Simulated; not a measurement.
Consider this model of liquid or glassy (it is in mid-quench) Hf9Al24O54. The frame is taken from the quench, at a set temperature of 1485 K (mean kinetic temperature of the ramp that ends there 1737 K), run with the CHGNet potential and a short-range wall. O atoms were pushed apart under 1.9 Å during the dynamics, to hinder bonds among them. The volume is set by the preparation, not predicted. It is a model cell: composition and starting density were chosen by hand, and all elements were melted together. The stretch lasted under a few ps.

```xyz
87
Lattice="9.9380 0.0000 0.0000 0.0000 9.9380 0.0000 0.0000 0.0000 9.9380" Properties=species:S:1:pos:R:3 pbc="T T T"
Hf     9.2084     7.4567     7.4694
Hf     1.6974     6.8931     2.6674
Hf     9.3956     2.5258     3.0303
Hf     3.8990     4.1151     1.8554
Hf     7.2348     2.2532     7.3532
Hf     5.2175     9.9305     2.1000
Hf     2.4686     1.5871     3.4824
Hf     6.4494     9.1279     5.6639
Hf     6.0680     2.7933     4.0545
Al     7.4142     2.3841     0.6519
Al     4.4496     7.2148     4.1822
Al     0.6747     0.2205     7.7794
Al     0.4430     5.4457     0.0508
Al     6.2510     4.8897     9.5648
Al     2.2056     5.7601     7.1627
Al     3.2422     6.6087     0.2075
Al     2.6954     9.3673     9.6604
Al     4.7291     1.9879     9.5278
Al     0.2684     3.0489     7.7831
Al     0.0640     0.0430     0.8879
Al     7.4980     9.2331     9.1578
Al     8.2511     5.7319     1.8894
Al     9.2885     0.7811     5.1643
Al     0.2007     4.1573     5.2849
Al     1.4655     8.4955     5.3956
Al     5.4827     7.2983     0.7594
Al     2.9742     4.5189     4.7880
Al     3.7032     0.9523     6.5820
Al     7.2085     5.6804     4.8333
Al     1.3657     2.3540     0.0642
Al     7.8734     4.9714     7.7241
Al     8.9965     8.6286     3.1507
Al     5.1424     4.2203     6.9940
O      1.4810     0.5982     0.4205
O      2.9872     7.8648     4.7083
O      0.2723     2.3670     4.8593
O      4.5600     5.6131     0.7449
O      7.4784     3.6695     8.9866
O      3.7571     2.9544     5.1454
O      0.4450     7.8415     3.8977
O      9.6535     9.0997     8.9508
O      6.2435     4.2501     5.5336
O      8.4336     4.4222     4.1988
O      3.8150     5.5075     3.5646
O      9.2335     5.8895     8.5122
O      1.5251     1.7846     8.0164
O      8.3811     3.8390     1.5568
O      8.6388     3.7666     6.8524
O      7.7086     6.8061     3.4539
O      1.0840     4.3191     6.7135
O      0.0262     6.3441     1.6860
O      2.0101     5.0749     1.3494
O      8.0490     9.2686     4.5289
O      1.4277     4.5450     4.0369
O      3.5706     5.2987     6.2537
O      0.2182     9.4818     6.0889
O      5.5180     3.3231     0.4979
O      4.2650     0.3737     0.3076
O      7.5449     1.5338     4.9253
O      5.0052     2.6143     7.7488
O      9.1438     1.3998     7.6223
O      1.3590     2.7404     2.3141
O      4.2479     7.6492     9.1685
O      9.8829     0.4941     3.4136
O      6.8088     1.5183     2.1393
O      9.4375     1.6901     1.1532
O      3.1532     2.8508     0.1479
O      6.2896     8.8272     0.5062
O      6.9691     6.2268     0.3591
O      1.2432     7.2140     6.6361
O      5.9916     4.4761     3.0687
O      3.2805     9.8608     2.8014
O      7.0976     1.2133     9.3434
O      8.2487     6.1506     6.3376
O      5.2159     7.7662     2.3853
O      2.4922     9.4215     8.0624
O      7.4353     8.7834     7.4389
O      4.2482     2.2244     2.4961
O      2.4713     7.9016     1.2726
O      5.9694     5.4511     7.9027
O      5.7036     7.1730     5.3544
O      9.1211     8.6819     1.4768
O      5.5202     9.8948     4.1464
O      5.3855     0.3491     6.6223
O      2.1390     6.2671     8.9257
O      2.5851     0.4916     5.2740
O      0.4714     3.6759     9.5150
```

Calculation: PBE, scalar-relativistic without spin-orbit coupling (plane waves to 420 eV, PAW). Sampling: the zone centre alone; Fermi-Dirac width 0.1 eV; no spin polarisation.

Question: What static pressure (without the ions' kinetic part) does the frame have on this sampling and cutoff?

Answer: 1.73 GPa

Question: Predict the force on each atom.

Answer: 
| atom | Fx | Fy | Fz |
|---|---|---|---|
| Hf1 | 1.59 | 3.07 | -2.99 |
| Hf2 | 0.67 | -3.10 | 2.30 |
| Hf3 | -1.06 | 1.64 | -3.59 |
| Hf4 | -0.33 | -0.82 | -1.04 |
| Hf5 | 1.94 | -2.67 | 0.19 |
| Hf6 | -0.14 | -0.36 | 1.97 |
| Hf7 | 2.61 | -3.21 | 1.11 |
| Hf8 | 0.58 | -4.34 | -4.40 |
| Hf9 | -1.49 | -0.61 | -3.06 |
| Al10 | 1.28 | 1.85 | 2.85 |
| Al11 | 1.17 | -0.38 | -2.66 |
| Al12 | 1.29 | 0.32 | -0.11 |
| Al13 | 3.25 | -0.89 | 0.82 |
| Al14 | -3.33 | -2.08 | 2.79 |
| Al15 | -1.76 | 1.66 | 2.07 |
| Al16 | -1.43 | -0.05 | -0.91 |
| Al17 | 4.32 | -0.64 | 4.56 |
| Al18 | -2.40 | 0.53 | 1.52 |
| Al19 | -0.13 | 0.03 | -0.47 |
| Al20 | -4.45 | -0.97 | 1.19 |
| Al21 | -1.32 | 1.81 | 1.82 |
| Al22 | -1.99 | -0.05 | 2.66 |
| Al23 | -1.64 | -0.86 | -1.61 |
| Al24 | -3.33 | -0.05 | -3.09 |
| Al25 | 2.71 | -0.43 | -2.14 |
| Al26 | 1.40 | 0.19 | -1.72 |
| Al27 | 1.32 | -0.09 | 0.07 |
| Al28 | -0.93 | -0.78 | -1.01 |
| Al29 | 0.56 | 1.43 | -2.18 |
| Al30 | 3.55 | -1.09 | 2.63 |
| Al31 | -0.25 | 2.62 | -0.37 |
| Al32 | -1.95 | -0.44 | 2.79 |
| Al33 | -3.05 | 2.21 | -3.17 |
| O34 | 4.68 | -0.53 | -1.43 |
| O35 | -1.72 | -0.74 | -0.69 |
| O36 | 0.46 | 0.17 | 2.38 |
| O37 | 1.63 | 0.50 | -0.96 |
| O38 | 0.15 | 0.18 | -1.13 |
| O39 | 0.69 | -1.23 | -0.64 |
| O40 | 1.14 | 0.14 | 0.92 |
| O41 | -1.24 | -0.49 | -0.14 |
| O42 | -0.79 | -1.21 | 3.15 |
| O43 | 2.64 | -1.58 | 0.57 |
| O44 | -1.17 | 1.14 | -0.56 |
| O45 | 0.53 | -1.16 | 3.67 |
| O46 | 0.21 | 1.47 | 0.37 |
| O47 | -0.46 | 1.61 | 0.04 |
| O48 | 1.26 | -3.08 | -0.73 |
| O49 | 1.26 | -0.79 | -2.17 |
| O50 | 1.61 | 0.84 | 2.30 |
| O51 | -2.38 | -1.54 | -2.43 |
| O52 | 1.61 | 1.96 | -0.17 |
| O53 | 1.96 | -0.86 | 0.57 |
| O54 | -0.82 | 1.48 | 1.30 |
| O55 | 1.57 | -0.75 | 1.76 |
| O56 | -0.35 | 0.42 | 2.61 |
| O57 | 2.07 | 0.52 | -0.84 |
| O58 | -0.78 | 1.28 | -2.10 |
| O59 | 0.41 | 2.59 | 2.91 |
| O60 | 0.23 | -0.13 | 0.22 |
| O61 | -1.64 | 1.00 | -1.17 |
| O62 | -0.03 | -0.42 | -0.68 |
| O63 | 0.64 | 0.36 | 2.51 |
| O64 | 0.43 | 0.23 | -0.12 |
| O65 | 0.04 | 0.58 | 0.74 |
| O66 | -2.09 | -0.66 | -2.34 |
| O67 | -0.49 | 0.06 | -0.67 |
| O68 | 2.90 | 1.09 | -1.43 |
| O69 | 2.42 | 0.48 | 1.91 |
| O70 | -1.67 | -0.72 | 0.44 |
| O71 | -0.30 | -1.76 | -0.23 |
| O72 | -1.24 | 1.19 | -0.58 |
| O73 | -0.66 | -1.42 | -2.82 |
| O74 | -1.09 | 0.74 | -0.46 |
| O75 | -1.91 | 0.31 | 2.60 |
| O76 | -1.67 | 1.15 | -4.74 |
| O77 | 1.86 | -1.16 | 2.27 |
| O78 | 0.32 | 0.53 | 2.34 |
| O79 | -0.08 | 1.12 | -2.40 |
| O80 | 1.24 | -0.97 | 0.62 |
| O81 | 1.55 | -0.22 | 0.16 |
| O82 | -0.74 | 0.06 | -0.93 |
| O83 | -0.76 | 0.78 | -1.44 |
| O84 | -3.03 | 4.19 | 3.59 |
| O85 | -3.63 | -2.54 | -2.13 |
| O86 | -0.35 | 0.06 | 1.71 |
| O87 | -1.73 | 2.31 | -2.34 |
(forces in eV/Å)
